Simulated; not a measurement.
Input for (SrSnO3)4/(NaNbO3)4 cubic perovskite (001) superlattice on SrSnO3 (SrSnO3 and NaNbO3 held in this type, which need not be the stable form; untilted, as the cell's symmetry holds it, where a distortion can lie lower; ending in P4mm with a mean c/a of 0.98, so no longer cubic):

Input:
```yaml
crystal:
  lattice:
    - [4.106953475, 0.0, 0.0]
    - [0.0, 4.106953475, 0.0]
    - [0.0, 0.0, 32.176131847]
  atoms:
    - { symbol: Sr, position: [0.0, 0.0, 0.0] }
    - { symbol: O, position: [0.5, 0.5, 0.0] }
    - { symbol: Sn, position: [0.5, 0.5, 0.0638199] }
    - { symbol: O, position: [0.5, 0.0, 0.0638199] }
    - { symbol: O, position: [0.0, 0.5, 0.0638199] }
    - { symbol: Sr, position: [0.0, 0.0, 0.1276398] }
    - { symbol: O, position: [0.5, 0.5, 0.1276398] }
    - { symbol: Sn, position: [0.5, 0.5, 0.1914596] }
    - { symbol: O, position: [0.5, 0.0, 0.1914596] }
    - { symbol: O, position: [0.0, 0.5, 0.1914596] }
    - { symbol: Sr, position: [0.0, 0.0, 0.2552795] }
    - { symbol: O, position: [0.5, 0.5, 0.2552795] }
    - { symbol: Sn, position: [0.5, 0.5, 0.3190994] }
    - { symbol: O, position: [0.5, 0.0, 0.3190994] }
    - { symbol: O, position: [0.0, 0.5, 0.3190994] }
    - { symbol: Sr, position: [0.0, 0.0, 0.3829193] }
    - { symbol: O, position: [0.5, 0.5, 0.3829193] }
    - { symbol: Sn, position: [0.5, 0.5, 0.4467391] }
    - { symbol: O, position: [0.5, 0.0, 0.4467391] }
    - { symbol: O, position: [0.0, 0.5, 0.4467391] }
    - { symbol: Na, position: [0.0, 0.0, 0.5092391] }
    - { symbol: O, position: [0.5, 0.5, 0.5092391] }
    - { symbol: Nb, position: [0.5, 0.5, 0.5704193] }
    - { symbol: O, position: [0.5, 0.0, 0.5704193] }
    - { symbol: O, position: [0.0, 0.5, 0.5704193] }
    - { symbol: Na, position: [0.0, 0.0, 0.6315994] }
    - { symbol: O, position: [0.5, 0.5, 0.6315994] }
    - { symbol: Nb, position: [0.5, 0.5, 0.6927795] }
    - { symbol: O, position: [0.5, 0.0, 0.6927795] }
    - { symbol: O, position: [0.0, 0.5, 0.6927795] }
    - { symbol: Na, position: [0.0, 0.0, 0.7539596] }
    - { symbol: O, position: [0.5, 0.5, 0.7539596] }
    - { symbol: Nb, position: [0.5, 0.5, 0.8151398] }
    - { symbol: O, position: [0.5, 0.0, 0.8151398] }
    - { symbol: O, position: [0.0, 0.5, 0.8151398] }
    - { symbol: Na, position: [0.0, 0.0, 0.8763199] }
    - { symbol: O, position: [0.5, 0.5, 0.8763199] }
    - { symbol: Nb, position: [0.5, 0.5, 0.9375] }
    - { symbol: O, position: [0.5, 0.0, 0.9375] }
    - { symbol: O, position: [0.0, 0.5, 0.9375] }
basis:
  ecutwfc: 420
  ecutrho_ratio: 4
  xc_grid: 2
kpoints:
  mp_grid: { grid: [9, 9, 1] }
hamiltonian:
  xc: pbe
  dispersion: none
  pseudopotentials: { kind: paw }
scf:
  n_extra_bands: 43
  occupations: { method: fermi_dirac, width: 0.05 }
output:
  forces: true
  stress: true
  eigenstates:
    kpoints:
      - [0, 0, 0]
      - [0, 0, 0.5]
      - [0.5, 0.5, 0]
      - [0.5, 0, 0]
      - [0, 0.5, 0]
    e_range: [-4.0, 6.0]
    localisation: true
relax:
  f_tol: 0.02
  max_steps: 60
  cell: { fix: [a, b, angles], stress_tol: 0.08 }
```

The numbers are results of PBE (plane waves to 420 eV, PAW), not measurements. Scalar-relativistic, without spin–orbit coupling; the runs are not spin-polarised. Its k-point mesh 9×9×1, Fermi–Dirac width 0.05 eV.

Write the closing report of this run, without the band table and long remarks, to eight decimals at most.


```
SCF converged after 6 iterations
Free energy (F): -76079.840164 eV
Harris-Foulkes:  -76079.840164 eV  (|F-HF|=3.93e-10)
Internal energy: -76079.840164 eV  (E = F + TS)
E sigma→0 (E₀):  -76079.840164 eV
Entropy (-TS):   -0.000001 eV (0.000 meV/atom)
Fermi energy:    8.558220 eV
--- Per-component energies (eV) ---
  E_band       = -2130.141830
  E_kinetic    = 7982.751529
  E_local      = -22878.500166  (includes V_loc(G=0)·N_el)
  E_nonlocal   = 2755.606161
  E_hartree    = 8719.643822
  E_xc         = -4844.314745
  E_vxc        = -4337.147949  (∫ρ·V_xc dr)
  E_paw        = -44502.006217  (= ΣΔE_a)
  E_vpaw       = -3092.198294  (= ΣTr[D̂ρ^β])
  E_aug_tail   = 0.058886  (compensation charges beyond the density's cutoff)
  E_ewald      = -23313.079433
  E_smearing   = -0.000001  (= −TS)
  E_closure    = 0.000000  (closes the sum)
  Σ components = -76079.840164   (vs F -76079.840164, Δ=0.00e0)
--- Forces (eV/Å), atoms counted from 1 ---
  atom   1  Sr    0.00000000     0.00000000    -0.00217958
  atom   2  O      0.00000000    0.00000000     0.00437936
  atom   3  Sn    0.00000000     0.00000000    -0.00255443
  atom   4  O      0.00000000     0.00000000     0.00135323
  atom   5  O     0.00000000    0.00000000     0.00135323
  atom   6  Sr     0.00000000    0.00000000     0.00186969
  atom   7  O      0.00000000    0.00000000     0.00092988
  atom   8  Sn     0.00000000    0.00000000     0.00108432
  atom   9  O      0.00000000     0.00000000    -0.00131765
  atom  10  O     0.00000000    0.00000000    -0.00131765
  atom  11  Sr     0.00000000    0.00000000     0.00114811
  atom  12  O      0.00000000    0.00000000     0.00023776
  atom  13  Sn     0.00000000    0.00000000     0.00016860
  atom  14  O      0.00000000     0.00000000    -0.00044402
  atom  15  O     0.00000000    0.00000000    -0.00044402
  atom  16  Sr     0.00000000    0.00000000     0.00122038
  atom  17  O     0.00000000     0.00000000    -0.00004780
  atom  18  Sn    0.00000000     0.00000000    -0.00308428
  atom  19  O     0.00000000    0.00000000     0.00005140
  atom  20  O      0.00000000     0.00000000     0.00005140
  atom  21  Na    0.00000000     0.00000000    -0.00349672
  atom  22  O      0.00000000    0.00000000     0.01198797
  atom  23  Nb    0.00000000     0.00000000    -0.00297605
  atom  24  O     0.00000000    0.00000000    -0.00151422
  atom  25  O      0.00000000     0.00000000    -0.00151422
  atom  26  Na     0.00000000    0.00000000     0.00087329
  atom  27  O     0.00000000     0.00000000    -0.00161996
  atom  28  Nb     0.00000000    0.00000000     0.00431134
  atom  29  O     0.00000000    0.00000000    -0.00132239
  atom  30  O      0.00000000     0.00000000    -0.00132239
  atom  31  Na     0.00000000    0.00000000     0.00085289
  atom  32  O     0.00000000     0.00000000    -0.00155041
  atom  33  Nb    0.00000000     0.00000000    -0.00007946
  atom  34  O     0.00000000    0.00000000    -0.00076154
  atom  35  O      0.00000000     0.00000000    -0.00076154
  atom  36  Na     0.00000000    0.00000000     0.00092585
  atom  37  O      0.00000000    0.00000000     0.00060583
  atom  38  Nb    0.00000000     0.00000000    -0.00804023
  atom  39  O     0.00000000    0.00000000     0.00144473
  atom  40  O      0.00000000     0.00000000     0.00144473
  max |Σ_I F_I| component: 5.46e-5 eV/Å
--- Stress (GPa, compression-positive) ---
       -5.899361       0.000000       0.000000
        0.000000      -5.899361       0.000000
        0.000000       0.000000       0.049055
  P = ⅓ Tr σ = -3.9166 GPa (-39.166 kbar)
--- Relaxed structure (14 steps of the walk, 12 accepted, 1 SCFs on fresh bases) ---
  F+E_penalty+E_count = -76079.84016442 eV   max|allowed force component| = 1.199e-2 eV/Å   (the final SCF, on the basis selected at the relaxed cell)
  cell:  # Å, volume = 544.7722 Å³
    - [4.10695348, 0.0, 0.0]
    - [0.0, 4.10695348, 0.0]
    - [0.0, 0.0, 32.29798244]
  atoms:
    - { symbol: Sr, position: [0.0, 0.0, 0.00269694] }
    - { symbol: O, position: [0.50000000, 0.50000000, -0.00017324] }
    - { symbol: Sn, position: [0.50000000, 0.50000000, 0.06447709] }
    - { symbol: O, position: [0.50000000, 0.0, 0.06146212] }
    - { symbol: O, position: [0.0, 0.50000000, 0.06146212] }
    - { symbol: Sr, position: [0.0, 0.0, 0.13101011] }
    - { symbol: O, position: [0.50000000, 0.50000000, 0.12740951] }
    - { symbol: Sn, position: [0.50000000, 0.50000000, 0.19185547] }
    - { symbol: O, position: [0.50000000, 0.0, 0.18925036] }
    - { symbol: O, position: [0.0, 0.50000000, 0.18925036] }
    - { symbol: Sr, position: [0.0, 0.0, 0.25864684] }
    - { symbol: O, position: [0.50000000, 0.50000000, 0.25486335] }
    - { symbol: Sn, position: [0.50000000, 0.50000000, 0.31929730] }
    - { symbol: O, position: [0.50000000, 0.0, 0.31674588] }
    - { symbol: O, position: [0.0, 0.50000000, 0.31674588] }
    - { symbol: Sr, position: [0.0, 0.0, 0.38636554] }
    - { symbol: O, position: [0.50000000, 0.50000000, 0.38234506] }
    - { symbol: Sn, position: [0.50000000, 0.50000000, 0.44656870] }
    - { symbol: O, position: [0.50000000, 0.0, 0.44407160] }
    - { symbol: O, position: [0.0, 0.50000000, 0.44407160] }
    - { symbol: Na, position: [0.0, 0.0, 0.50254310] }
    - { symbol: O, position: [0.50000000, 0.50000000, 0.51122531] }
    - { symbol: Nb, position: [0.50000000, 0.50000000, 0.56921165] }
    - { symbol: O, position: [0.50000000, 0.0, 0.57312552] }
    - { symbol: O, position: [0.0, 0.50000000, 0.57312552] }
    - { symbol: Na, position: [0.0, 0.0, 0.62544804] }
    - { symbol: O, position: [0.50000000, 0.50000000, 0.63381292] }
    - { symbol: Nb, position: [0.50000000, 0.50000000, 0.69187348] }
    - { symbol: O, position: [0.50000000, 0.0, 0.69559076] }
    - { symbol: O, position: [0.0, 0.50000000, 0.69559076] }
    - { symbol: Na, position: [0.0, 0.0, 0.74793568] }
    - { symbol: O, position: [0.50000000, 0.50000000, 0.75657393] }
    - { symbol: Nb, position: [0.50000000, 0.50000000, 0.81470409] }
    - { symbol: O, position: [0.50000000, 0.0, 0.81828578] }
    - { symbol: O, position: [0.0, 0.50000000, 0.81828578] }
    - { symbol: Na, position: [0.0, 0.0, 0.86896393] }
    - { symbol: O, position: [0.50000000, 0.50000000, 0.87928673] }
    - { symbol: Nb, position: [0.50000000, 0.50000000, 0.93790361] }
    - { symbol: O, position: [0.50000000, 0.0, 0.94143689] }
    - { symbol: O, position: [0.0, 0.50000000, 0.94143689] }
```

Cost: about 40 core-minutes (a rough figure).
